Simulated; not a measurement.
Bader charge (e) of the atoms of the slab's upper half, from the top down, for a constructed model of the (111) surface of fcc Rh, a pseudomorphic layer of Mo in the host's stacking (bottom of the slab: a bare face, its two planes held).

The numbers are results of PBE (plane waves to 420 eV, PAW), not measurements.

Slab: 7 atoms, 13.7 Å thick at the start with caps and adatoms (thin: gaps and levels are the slab's own); k 16x16x1, smearing 0.1 eV, dipole-corrected; 2 atoms held, the rest relaxed; start symmetry kept, larger cells not searched; no spin, no spin-orbit, no U. In PBE it lies 0.07 eV a 1x1 cell over the lowest computed structure of the same composition (a pseudomorphic layer of Mo in the other hollow).

```
atom  depth (Å)  Bader charge (e)
----  ---------  ----------------
Mo7        0.00              0.25
Rh6        2.16             -0.23
Rh5        4.46             -0.03
Rh4        6.67              0.01
```
